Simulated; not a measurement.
Starting geometry of a relaxation of a model of amorphous silicon oxynitride (Si$_{30}$N$_{34}$O$_{9}$), as a machine-learned potential (CHGNet) left it. It is a model cell: composition and starting density were chosen by hand, and all elements were melted together.

```
N34O9Si30
1.0
    9.43285     0.00000     0.00000
    0.00000     9.43285     0.00000
    0.00000     0.00000     9.43285
Si N O
30 34 9
Cartesian
  5.57840   3.60618   1.55918
  1.17793   8.40191   7.47204
  8.25078   2.21295   1.35241
  3.50501   6.16348   7.07099
  0.15195   4.12615   5.52640
  8.12589   1.32764   3.89405
  4.34107   7.71099   2.67268
  1.60913   7.92702   1.10273
  1.35113   3.89247   1.25754
  4.74099   1.34571   9.08040
  5.52878   6.25921   0.07083
  9.07693   6.32147   3.24622
  8.06847   8.27215   5.44422
  1.99777   6.06793   3.30827
  1.00539   0.88044   5.50183
  0.00693   1.94968   7.65366
  3.21924   8.32791   5.33882
  5.69882   8.18032   7.29274
  5.18813   4.93129   4.62111
  2.05166   1.13548   9.37152
  7.44705   5.73999   7.07571
  6.85171   2.98870   5.83928
  3.55905   3.87971   8.89575
  5.58069   0.44216   4.88841
  8.02890   4.99755   0.63525
  6.72082   6.76983   2.80874
  4.39048   1.79355   2.82860
  1.28325   1.37290   2.59363
  7.20120   1.31174   8.40064
  0.90437   5.65177   8.31032
  7.18712   7.43501   6.69775
  0.11827   8.87397   6.16007
  7.89979   5.67266   2.20485
  7.20798   3.53189   0.95511
  2.56777   5.08245   8.04765
  0.36167   2.73852   2.01688
  3.04490   7.33885   3.91867
  2.46447   7.49320   6.64869
  4.77284   0.16627   3.37894
  0.27594   4.81049   0.24062
  9.17629   5.19105   6.93349
  5.75078   7.37317   1.46619
  7.71932   2.29954   7.14891
  5.93734   0.22101   8.35697
  7.45941   1.26274   2.42214
  4.91213   2.03530   1.19842
  7.28140   0.30380   5.01062
  0.80525   2.58974   6.18048
  4.71894   4.74076   0.49221
  2.30259   2.87578   0.18491
  0.89370   7.03960   2.36861
  1.42064   0.23609   1.28517
  5.34334   6.35446   3.68128
  4.82887   8.71383   5.91259
  7.12678   5.76444   8.80969
  5.12518   3.52774   3.29109
  7.97221   7.37640   3.96629
  0.35891   0.89149   3.93491
  0.65405   5.28843   4.28570
  8.63219   1.44859   9.24142
  4.80115   6.88878   8.03597
  0.99077   7.38434   8.89320
  6.50832   4.68537   5.90368
  1.26636   0.70809   7.91008
  3.94632   5.23294   5.74289
  3.47347   0.37002   9.07282
  5.53230   2.04052   5.48396
  2.55683   0.41183   5.32437
  2.34196   4.79929   2.25422
  2.75191   1.96390   3.02369
  3.23115   7.63498   1.35112
  4.45489   2.69240   8.09824
  8.09660   2.99889   4.65985
```

Level of theory: PBE, scalar-relativistic without spin-orbit coupling (plane waves to 420 eV, PAW). Sampling: the zone centre alone; Fermi-Dirac width 0.02 eV; no spin polarisation. The cell is held.

Bonds are counted up to Si-Si 2.60 Å, Si-N 2.20 Å, Si-O 2.22 Å, N-N 1.70 Å, N-O 1.64 Å, O-O 1.58 Å. Two cations that share two anions don't count as bonded, nor two that share one unless they lie closer than Si-Si 2.38 Å.

Task: What does the relaxation do?

Result: The energy falls by 5 meV/atom in 6 steps, and the largest force component goes from 0.85 to 0.027 eV/Å. The run converged. Stress components of up to 8.7 GPa stay. Mean coordination at one set of cut-offs (metal atoms count anions alone where O, N, F or Cl are present): Si 4.00 to 4.00, N 2.97 to 2.97, O 2.11 to 2.11. A later run seeded with moments lost them.

Task: Which 12 atoms move most, and how (Å, apart from the cell's own change and a common shift)?

Result: 
```tsv
atom	dx	dy	dz
N45	0.05	-0.12	-0.04
N60	0.06	0.06	0.00
Si6	0.03	-0.06	-0.03
N44	0.04	0.05	0.03
Si15	0.05	-0.01	0.05
N48	0.02	0.05	0.04
N33	-0.02	0.02	-0.06
N58	0.04	0.01	0.05
O65	0.00	0.06	-0.01
N34	-0.02	-0.05	-0.03
Si29	0.05	0.02	0.00
N40	-0.01	-0.05	-0.01
```
